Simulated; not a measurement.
## Si3N4 with two functionals, strain tensor (xx, yy, zz, yz, xz, xy) = (+0.78, −1.30, +0.19, +0.14, −1.23, −0.22) %

Start from Si₃N₄ (space group Fd-3m, No. 227; a = 7.789 Å). Axes: x, y, z lie along the cube axes.

(Cell as relaxed with PBE.)

Levels (PAW): PBE (420 eV, no spin-orbit coupling); PBEsol (420 eV, no spin-orbit coupling).

Each level relaxes its own structure.

```csv
base,PBE,PBEsol
volume per atom,8.44 Å³,8.29 Å³
lattice parameter a,7.789 Å,7.744 Å
band gap,3.34 eV,3.29 eV
```

Modification: the symmetric strain tensor [0.0078 -0.0022 -0.0123; -0.0022 -0.0130 0.0013; -0.0123 0.0013 0.0019], atoms relaxed at fixed cell.

| quantity | PBE | PBEsol |
|---|---|---|
| shift of the gap caused by the change | -0.36 eV | [?] |
| band gap | 2.98 eV | [?] |
| pressure (mean of the normal stresses, compression positive) | 11.6 kbar | [?] |

Q: What does PBEsol give?

A: 
- shift of the gap caused by the change, PBEsol: -0.37 eV
- band gap, PBEsol: 2.92 eV
- pressure (mean of the normal stresses, compression positive), PBEsol: 12.0 kbar

PBE's band gap lies 0.06 eV above PBEsol's. Neither level is exact; PBEsol is the comparison here, not a measurement.

Gaps are read on the SCF mesh and a high-symmetry path. Whether these cells are dynamically stable was not tested.
